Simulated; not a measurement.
**TaO2F (P4₂/mmc, No. 131, 8 atoms in the cell; start mp-33997)**

The numbers are results of PBEsol (plane waves, PAW), not measurements.

Run with plane-wave cutoff 520 eV, 8×8×6 k mesh (along the axes of the cell as run), Fermi–Dirac smearing 0.01 eV, scalar-relativistic PAW data made under PBE.

Cell (relaxed at this level):

```cif
data_F2O4Ta2
_chemical_formula_sum 'Ta2 O4 F2'
_space_group_name_H-M_alt 'P 1'
_space_group_IT_number 1
_cell_length_a 3.94265
_cell_length_b 3.94265
_cell_length_c 7.70928
_cell_angle_alpha 90.000
_cell_angle_beta 90.000
_cell_angle_gamma 90.000
loop_
_space_group_symop_operation_xyz
  'x, y, z'
loop_
_atom_site_label
_atom_site_type_symbol
_atom_site_fract_x
_atom_site_fract_y
_atom_site_fract_z
_atom_site_occupancy
Ta1 Ta 0.00000 0.00000 0.00000 1
Ta2 Ta 0.00000 0.00000 0.50000 1
O1 O 0.00000 0.00000 0.25000 1
O2 O 0.00000 0.00000 0.75000 1
O3 O 0.50000 0.00000 0.00000 1
O4 O 0.00000 0.50000 0.50000 1
F1 F 0.00000 0.50000 0.00000 1
F2 F 0.50000 0.00000 0.50000 1
```

```json
{
  "band_gap": "2.11 eV",
  "smallest_direct_gap_on_the_k_points_sampled": "2.51 eV"
}
```

Spin–orbit coupling is not included.

Static lattice: no zero-point or thermal effects.

This cell is an ordered model: O and F sit on separate sites, and symmetry holds every atom in place. Real TaO2F is cubic (ReO3 type), with O and F disordered over the anion sites, so its gap can differ.

The program is a code for electronic structure.
